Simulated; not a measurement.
bcc Mo (1 1 0) on silicon (0 0 1), 2 Ba added to 5 surface sites at each interface (film strained to the substrate, faces as cut)

A periodic stack without vacuum, bcc Mo (1 1 0) on silicon (0 0 1), 2 Ba added to 5 surface sites at each interface (film strained to the substrate, faces as cut): substrate slab Si60, film Mo50Ba4, surface cells [[0, -1], [5, 1]] and [[3, 1], [8, 6]], film strained by +1.2 and +4.6 %, faces Si/Si and Mo/Mo as cut (like faces can put a slab off its formula).

The start was prepared with a machine-learned potential, and the result is one local minimum, with the in-plane cell held and forces under 0.04 eV/Å; the film can end far from its bulk form.

Method: PBE (plane waves to 420 eV, PAW). Spin–orbit coupling is left out; the runs are not spin-polarised; PBE gaps are too small against experiment. Its k-point mesh 6×2×1, Fermi–Dirac width 0.05 eV.

| Property | Result |
|---|---|
| interface area | 74.8 Å² |
| period | 34.00 Å |
| gaps between the outermost planes at the two interfaces | 1.75 and 1.75 Å |
| Ba–Si contacts across the interfaces within 1.22 times the sum of covalent radii | 20, mean 3.48 Å |
| hole barrier (PBE) | 0.05 eV |
| electron barrier (PBE) | 0.55 eV |

```yaml
crystal:
  lattice:
    - [5.47000, 0.00001, -0.00643]
    - [8.20503, 13.67489, 0.06189]
    - [-0.26614, 0.86086, 34.00990]
  atoms:
    - { symbol: Si, position: [0.01145, 0.99708, 0.07391] }
    - { symbol: Si, position: [0.21120, 0.19313, 0.07197] }
    - { symbol: Si, position: [0.37739, 0.39412, 0.07321] }
    - { symbol: Si, position: [0.59420, 0.59089, 0.07477] }
    - { symbol: Si, position: [0.79803, 0.79197, 0.07574] }
    - { symbol: Si, position: [0.23235, 0.06254, 0.03343] }
    - { symbol: Si, position: [0.21099, 0.31610, 0.03137] }
    - { symbol: Si, position: [0.37011, 0.52392, 0.03539] }
    - { symbol: Si, position: [0.86728, 0.65134, 0.04462] }
    - { symbol: Si, position: [0.70709, 0.94487, 0.05074] }
    - { symbol: Si, position: [0.51280, 0.98814, 0.15278] }
    - { symbol: Si, position: [0.71420, 0.18947, 0.15540] }
    - { symbol: Si, position: [0.90692, 0.38311, 0.15466] }
    - { symbol: Si, position: [0.11027, 0.58774, 0.15338] }
    - { symbol: Si, position: [0.31306, 0.78604, 0.15803] }
    - { symbol: Si, position: [0.61092, 0.09478, 0.11430] }
    - { symbol: Si, position: [0.80200, 0.28873, 0.11174] }
    - { symbol: Si, position: [0.99725, 0.48718, 0.11578] }
    - { symbol: Si, position: [0.21147, 0.69404, 0.11533] }
    - { symbol: Si, position: [0.39792, 0.88602, 0.11577] }
    - { symbol: Si, position: [0.02545, 0.98235, 0.23466] }
    - { symbol: Si, position: [0.22741, 0.18006, 0.23584] }
    - { symbol: Si, position: [0.41918, 0.38126, 0.23488] }
    - { symbol: Si, position: [0.62959, 0.57890, 0.23511] }
    - { symbol: Si, position: [0.82252, 0.78171, 0.23569] }
    - { symbol: Si, position: [0.12387, 0.08438, 0.19445] }
    - { symbol: Si, position: [0.31565, 0.28327, 0.19513] }
    - { symbol: Si, position: [0.51356, 0.48366, 0.19451] }
    - { symbol: Si, position: [0.72720, 0.68194, 0.19578] }
    - { symbol: Si, position: [0.91067, 0.88601, 0.19538] }
    - { symbol: Si, position: [0.54506, 0.97457, 0.31607] }
    - { symbol: Si, position: [0.73738, 0.17501, 0.31555] }
    - { symbol: Si, position: [0.93424, 0.37361, 0.31635] }
    - { symbol: Si, position: [0.14651, 0.57338, 0.31468] }
    - { symbol: Si, position: [0.33115, 0.77695, 0.31545] }
    - { symbol: Si, position: [0.63685, 0.07718, 0.27548] }
    - { symbol: Si, position: [0.82647, 0.27853, 0.27506] }
    - { symbol: Si, position: [0.03289, 0.47574, 0.27608] }
    - { symbol: Si, position: [0.23372, 0.67831, 0.27483] }
    - { symbol: Si, position: [0.42845, 0.87943, 0.27571] }
    - { symbol: Si, position: [0.05882, 0.97348, 0.39622] }
    - { symbol: Si, position: [0.25252, 0.16669, 0.39898] }
    - { symbol: Si, position: [0.44416, 0.36611, 0.39489] }
    - { symbol: Si, position: [0.65876, 0.57277, 0.39511] }
    - { symbol: Si, position: [0.84599, 0.76471, 0.39523] }
    - { symbol: Si, position: [0.14928, 0.07444, 0.35520] }
    - { symbol: Si, position: [0.34213, 0.26765, 0.35606] }
    - { symbol: Si, position: [0.54341, 0.47222, 0.35714] }
    - { symbol: Si, position: [0.74684, 0.67176, 0.35271] }
    - { symbol: Si, position: [0.94710, 0.87222, 0.35797] }
    - { symbol: Si, position: [0.70924, 0.92867, 0.47740] }
    - { symbol: Si, position: [0.69011, 0.18190, 0.47923] }
    - { symbol: Si, position: [0.84275, 0.39120, 0.47504] }
    - { symbol: Si, position: [0.33789, 0.51930, 0.46624] }
    - { symbol: Si, position: [0.17775, 0.81376, 0.45996] }
    - { symbol: Si, position: [0.67471, 0.06521, 0.43878] }
    - { symbol: Si, position: [0.83988, 0.26650, 0.43726] }
    - { symbol: Si, position: [0.05504, 0.46376, 0.43579] }
    - { symbol: Si, position: [0.26018, 0.66444, 0.43509] }
    - { symbol: Si, position: [0.47303, 0.86997, 0.43682] }
    - { symbol: Mo, position: [0.69051, 0.39305, 0.62901] }
    - { symbol: Mo, position: [0.08583, 0.49361, 0.63035] }
    - { symbol: Mo, position: [0.88630, 0.69327, 0.62918] }
    - { symbol: Mo, position: [0.48751, 0.59268, 0.62902] }
    - { symbol: Mo, position: [0.68720, 0.89507, 0.62882] }
    - { symbol: Mo, position: [0.28721, 0.79364, 0.62915] }
    - { symbol: Mo, position: [0.08878, 0.99471, 0.62873] }
    - { symbol: Mo, position: [0.88435, 0.19322, 0.62915] }
    - { symbol: Mo, position: [0.49079, 0.09361, 0.62985] }
    - { symbol: Mo, position: [0.28474, 0.29204, 0.62934] }
    - { symbol: Mo, position: [0.09819, 0.23875, 0.69043] }
    - { symbol: Mo, position: [0.49947, 0.33840, 0.69036] }
    - { symbol: Mo, position: [0.29871, 0.53917, 0.69005] }
    - { symbol: Mo, position: [0.89586, 0.43856, 0.69025] }
    - { symbol: Mo, position: [0.09732, 0.73926, 0.68954] }
    - { symbol: Mo, position: [0.69653, 0.63953, 0.68991] }
    - { symbol: Mo, position: [0.49692, 0.83904, 0.68966] }
    - { symbol: Mo, position: [0.29647, 0.03828, 0.69021] }
    - { symbol: Mo, position: [0.89821, 0.93852, 0.68999] }
    - { symbol: Mo, position: [0.69910, 0.13842, 0.69045] }
    - { symbol: Mo, position: [0.51064, 0.08332, 0.75498] }
    - { symbol: Mo, position: [0.91081, 0.18317, 0.75502] }
    - { symbol: Mo, position: [0.70885, 0.38364, 0.75483] }
    - { symbol: Mo, position: [0.30990, 0.28343, 0.75486] }
    - { symbol: Mo, position: [0.50752, 0.58428, 0.75460] }
    - { symbol: Mo, position: [0.10789, 0.48400, 0.75464] }
    - { symbol: Mo, position: [0.90798, 0.68425, 0.75461] }
    - { symbol: Mo, position: [0.70860, 0.88382, 0.75469] }
    - { symbol: Mo, position: [0.30838, 0.78401, 0.75480] }
    - { symbol: Mo, position: [0.10980, 0.98335, 0.75499] }
    - { symbol: Mo, position: [0.92008, 0.92860, 0.82003] }
    - { symbol: Mo, position: [0.32029, 0.02837, 0.81986] }
    - { symbol: Mo, position: [0.12141, 0.22901, 0.81961] }
    - { symbol: Mo, position: [0.71813, 0.12874, 0.81977] }
    - { symbol: Mo, position: [0.92119, 0.42807, 0.81913] }
    - { symbol: Mo, position: [0.51989, 0.32850, 0.81931] }
    - { symbol: Mo, position: [0.32024, 0.52873, 0.81898] }
    - { symbol: Mo, position: [0.11877, 0.72925, 0.81944] }
    - { symbol: Mo, position: [0.72090, 0.62940, 0.81917] }
    - { symbol: Mo, position: [0.52034, 0.82866, 0.81986] }
    - { symbol: Mo, position: [0.33070, 0.77271, 0.88044] }
    - { symbol: Mo, position: [0.73118, 0.87352, 0.88039] }
    - { symbol: Mo, position: [0.52940, 0.07505, 0.88062] }
    - { symbol: Mo, position: [0.13114, 0.97441, 0.88043] }
    - { symbol: Mo, position: [0.33090, 0.27490, 0.88155] }
    - { symbol: Mo, position: [0.92911, 0.17510, 0.87980] }
    - { symbol: Mo, position: [0.73391, 0.37464, 0.88074] }
    - { symbol: Mo, position: [0.52352, 0.57386, 0.87926] }
    - { symbol: Mo, position: [0.13866, 0.47396, 0.87954] }
    - { symbol: Mo, position: [0.92973, 0.67307, 0.88060] }
    - { symbol: Ba, position: [0.33558, 0.38337, 0.53664] }
    - { symbol: Ba, position: [0.29165, 0.11694, 0.53076] }
    - { symbol: Ba, position: [0.80147, 0.25932, 0.97985] }
    - { symbol: Ba, position: [0.83987, 0.52670, 0.97378] }
```
